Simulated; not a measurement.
**(AlN)1/(GaN)13 zinc blende (001) superlattice on SiC (AlN and GaN held in this type, which need not be the stable form)**

A (001) superlattice of 1 double layers of AlN and 13 of GaN (both in the zinc blende type), in-plane lattice that of SiC; the cell holds Al1N14Ga13 (AlN and GaN held in this type, which need not be the stable form).

Computed with PBE (plane waves to 420 eV, PAW). Scalar-relativistic, without spin–orbit coupling; PBE gaps are too small against experiment. Its k-point mesh 8×8×1, Fermi–Dirac width 0.01 eV.

```
Property                                                                               Result
----------------------------------------------------------------------  ---------------------
period                                                                                32.86 Å
in-plane lattice vector                                                               3.097 Å
strain of bulk AlN held on this lattice, in plane and along the normal  -0.53 %, then +0.54 %
strain of bulk GaN held on this lattice, in plane and along the normal  -3.71 %, then +3.67 %
PBE gap of the superlattice over the mesh and listed points off it                    1.74 eV
```

```xyz
28
Lattice="3.0971 0.0000 0.0000 0.0000 3.0971 0.0000 0.0000 0.0000 32.8553" Properties=species:S:1:pos:R:3 pbc="T T T"
Al     0.0000     0.0000     0.0000
N      1.5485     0.0000     1.0923
Ga     1.5485     1.5485     2.2825
N      0.0000     1.5485     3.4622
Ga     0.0000     0.0000     4.6405
N      1.5485     0.0000     5.8191
Ga     1.5485     1.5485     6.9979
N      0.0000     1.5485     8.1765
Ga     0.0000     0.0000     9.3553
N      1.5485     0.0000    10.5340
Ga     1.5485     1.5485    11.7127
N      0.0000     1.5485    12.8914
Ga     0.0000     0.0000    14.0702
N      1.5485     0.0000    15.2489
Ga     1.5485     1.5485    16.4277
N      0.0000     1.5485    17.6064
Ga     0.0000     0.0000    18.7852
N      1.5485     0.0000    19.9639
Ga     1.5485     1.5485    21.1426
N      0.0000     1.5485    22.3214
Ga     0.0000     0.0000    23.5001
N      1.5485     0.0000    24.6788
Ga     1.5485     1.5485    25.8575
N      0.0000     1.5485    27.0362
Ga     0.0000     0.0000    28.2148
N      1.5485     0.0000    29.3931
Ga     1.5485     1.5485    30.5728
N      0.0000     1.5485    31.7630
```
